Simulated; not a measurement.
# InAs under a change: Bi on a As site

Start from an 8-atom supercell of InAs in the zinc blende structure (space group F-43m, No. 216; a = 6.1866 Å) at its relaxed geometry.

Modification: one As atom is replaced by Bi, atoms relaxed at fixed cell, starting from a slightly rattled geometry.

Method: PBE, without spin-orbit coupling, earlier PAW set. k-mesh 4×4×4 (Γ-centred); smearing 0.05 eV (Fermi–Dirac).

| quantity | base | changed | shift |
|---|---|---|---|
| pressure | 0.0 GPa | 4.1 GPa | +4.1 GPa |
| mean distance from the defect site to its nearest host atoms | 5.06 bohr | 5.30 bohr | +0.234 bohr |

Final structure:

```yaml
crystal:
  lattice:
    - [-6.18662, 0.00000, 0.00000]
    - [0.00000, 0.00000, 6.18662]
    - [0.00000, 6.18662, 0.00000]
  atoms:
    - { symbol: Bi, position: [0.24955, 0.75030, 0.74983] }
    - { symbol: As, position: [0.74847, 0.74785, 0.24848] }
    - { symbol: As, position: [0.74904, 0.24837, 0.74869] }
    - { symbol: As, position: [0.24815, 0.24947, 0.24989] }
    - { symbol: In, position: [0.98688, 0.01070, 0.01159] }
    - { symbol: In, position: [0.51083, 0.01035, 0.48635] }
    - { symbol: In, position: [0.50987, 0.48602, 0.00996] }
    - { symbol: In, position: [0.98751, 0.48873, 0.48890] }
```

The cell is small, so the values are those of an ordered compound at a high defect concentration; dilute-limit values will differ. All final runs are without spin polarisation. The defect cell is not spin-polarised.
